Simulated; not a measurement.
# (Si)13/(ZnS)1 zinc blende (110) superlattice on Si

A (110) superlattice of 13 layers of Si and 1 of ZnS (Si in the diamond structure, ZnS in the zinc blende type), in-plane lattice that of Si; the cell holds Si26Zn1S1.

Calculation: PBE (plane waves to 420 eV, PAW). Spin–orbit coupling is left out; PBE gaps are too small against experiment. Its k-point mesh 6×5×1, Fermi–Dirac width 0.01 eV.

period: 27.09 Å
in-plane lattice vector: 3.869 Å
strain of bulk ZnS held on this lattice, in plane and along the normal: +0.52 and +0.44 %, then -0.33 %
PBE gap of the superlattice over the mesh and listed points off it: 0.59 eV

```xyz
28
Lattice="3.8690 0.0000 0.0000 0.0000 5.4673 0.0000 0.0000 0.0000 27.0914" Properties=species:S:1:pos:R:3 pbc="T T T"
Si     0.0000     0.0866     0.0377
Si     1.9345     1.4352     0.0100
Si     1.9345     2.6975     1.9840
Si     0.0000     4.0587     1.8999
Si     0.0000    -0.0227     3.8470
Si     1.9345     1.3421     3.9057
Si     1.9345     2.7072     5.8299
Si     0.0000     4.0736     5.7932
Si     0.0000    -0.0261     7.7357
Si     1.9345     1.3405     7.7569
Si     1.9345     2.7073     9.6859
Si     0.0000     4.0739     9.6762
Si     0.0000    -0.0268    11.6158
Si     1.9345     1.3400    11.6158
Si     1.9345     2.7073    13.5456
Si     0.0000     4.0739    13.5553
Si     0.0000    -0.0261    15.4959
Si     1.9345     1.3405    15.4747
Si     1.9345     2.7072    17.4016
Si     0.0000     4.0736    17.4384
Si     0.0000    -0.0227    19.3846
Si     1.9345     1.3421    19.3259
Si     1.9345     2.6975    21.2475
Si     0.0000     4.0587    21.3317
Si     0.0000     0.0866    23.1939
Si     1.9345     1.4352    23.2216
Zn     1.9345     2.8024    25.1615
S      0.0000     4.3439    25.1615
```
